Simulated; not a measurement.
## Effort and miss along a sweep of basis.ecutwfc: PbI2K2O4C2H2 (Amm2, 13 atoms in the cell)

Cell: a = 5.7055 Å, b = 7.4814 Å, c = 7.4814 Å, α = 52.87°, β = 90.00°, γ = 90.00°.

Computed with LDA (PW92), default PAW files made with PBE (plane waves).

Base settings: basis.ecutwfc = 30.9 Ry; kpoints.mp_grid.grid = 6 6 6; hamiltonian.xc = lda; hamiltonian.pseudopotentials = {kind: paw} (the program's default PAW files); scf.occupations.method = fermi_dirac; scf.occupations.width = 0.0073 Ry.

Misses are taken against the tightest run, 61.7 Ry, which need not be fully converged itself. The energy is the free energy per atom.

The count of work is k-points × plane waves × bands × iterations; it is no time, and leaves out set-up, grids and terms that scale otherwise. Core times come from one kind of shared machine and are given to one figure; runs under 30 s give none.

The program's pressure holds its estimate of the finite-basis (Pulay) stress, which hides part of the cutoff error; the uncorrected pressure shows it.

The starting cell comes from a database of published, mostly measured structures (it also holds non-ambient and calculated ones), without a prior relaxation at this level. Its lattice was rescaled by a random factor within 2.5 % of one. In the base run, with a pressure of about 6 GPa the cell is away from its equilibrium volume at this level. In the base run, forces exceed 1 eV/Å. The program's pressure includes its estimate of the finite-basis (Pulay) stress.

```
basis.ecutwfc  energy less reference (meV/atom)  pressure less reference (GPa)  largest difference in the force on any atom (eV/Å)  uncorrected pressure less reference (GPa)  count of work / reference  core time / reference (rough)
-------------  --------------------------------  -----------------------------  --------------------------------------------------  -----------------------------------------  -------------------------  -----------------------------
12.5 Ry                                11160.11                          -3.90                                               4.373                                    -342.91                      0.089                            0.1
15.4 Ry                                 3233.94                          -1.56                                               1.591                                    -113.89                       0.12                            0.2
21.7 Ry                                  252.36                           0.21                                               0.258                                     -11.95                       0.21                            0.2
24.6 Ry                                   75.90                           0.13                                               0.132                                      -4.14                       0.22                            0.2
27.9 Ry                                   18.41                           0.04                                               0.041                                      -1.17                       0.30                            0.3
30.9 Ry                                    5.01                           0.02                                               0.015                                      -0.33                       0.35                            0.4
35.6 Ry                                    1.11                           0.01                                               0.008                                      -0.02                       0.44                            0.5
40.1 Ry                                    0.70                           0.01                                               0.006                                       0.01                       0.52                            0.6
46.3 Ry                                    0.40                           0.00                                               0.003                                       0.00                       0.65                            0.7
54 Ry                                      0.19                           0.00                                               0.001                                       0.00                       0.82                            0.8
61.7 Ry                                    0.00                           0.00                                               0.000                                       0.00                        1.0                              1
```

Coarsest setting among those run that, with all tighter ones, holds the energy within 1 meV/atom of the reference: 40.1 Ry, off by 0.70 meV/atom; its saving against the reference is no more than about a factor of 2 in the count of work.

Coarsest setting among those run that, with all tighter ones, holds the energy within 0.5 meV/atom of the reference: 46.3 Ry, off by 0.40 meV/atom; its saving against the reference is no more than about a factor of 2 in the count of work.

The step from 24.6 Ry to 40.1 Ry: it takes the miss in the energy from 76 to 0.70 meV/atom, for 2.4 times the count of work and roughly 2 times the time.

Keys are those of the program.
